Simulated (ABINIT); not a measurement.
## Predicting one run from its neighbours: the energy against the mesh, GaAs (R3m, 2 atoms in the cell)

```yaml
crystal:
  lattice:
    - [0.00000, 2.83913, 2.83913]
    - [2.83913, 0.00000, 2.83913]
    - [2.83913, 2.83913, 0.00000]
  atoms:
    - { symbol: Ga, position: [0.00508, 0.00508, 0.00508] }
    - { symbol: As, position: [0.25000, 0.25000, 0.25000] }
```

Method: PBEsol, norm-conserving pseudopotentials (PseudoDojo nc-sr-04 PBEsol standard) (plane waves; ABINIT 10.0.3).

Base settings: pseudos = [Ga.upf, As.upf]; ecut = 42 Ha; ixc = -116133; occopt = 3; tsmear = 0.02 eV; ngkpt = 3 3 3; nshiftk = 1; shiftk = 0 0 0; potentials = PseudoDojo nc-sr-04 PBEsol standard; nband = 19.

The last step of the ladder, which sets the zero, is ngkpt = 12 12 12.

The starting cell has typed, rounded lattice constants, without a prior relaxation at this level. Its lattice was rescaled by up to half a per cent. One atom was moved a little off its site on purpose.

In a gapped crystal the sum over the mesh converges exponentially with the size of the supercell that the mesh stands for: ln(ΔF) = a + b·N.

| ngkpt | divisions along the first axis | F less the last step's (meV/atom) | ln of it |
|---|---|---|---|
| 5 5 5 | 5 | 33.25 | 3.504 |
| 6 6 6 | 6 | 13.25 | 2.584 |
| 7 7 7 | 7 | ? | ? |
| 8 8 8 | 8 | 2.58 | 0.948 |
| 10 10 10 | 10 | 0.51 | -0.673 |

Fit the line to the 4 rows given and predict the withheld one.

Means: x̄ = 7.2500, ȳ = 1.5907. Σ(x − x̄)(y − ȳ) = -12.25 and Σ(x − x̄)² = 14.75, so b = -0.8308 and a = ȳ − b·x̄ = 7.6140; each further division cuts the miss by a factor of 2.3. The largest residual of the fitted rows is 0.045. At x = 7 the line gives 1.798, that is 6.04 meV/atom. The run gave 5.71 meV/atom, a miss of 0.33 meV/atom (6 %). The table is a window of a longer ladder. The rows were chosen because the form fits them, the withheld one included, so this shows the method and is no test of the form.

Left out of this page: 2 runs of the series outside the window shown, repeating another row's setting, or not comparable.
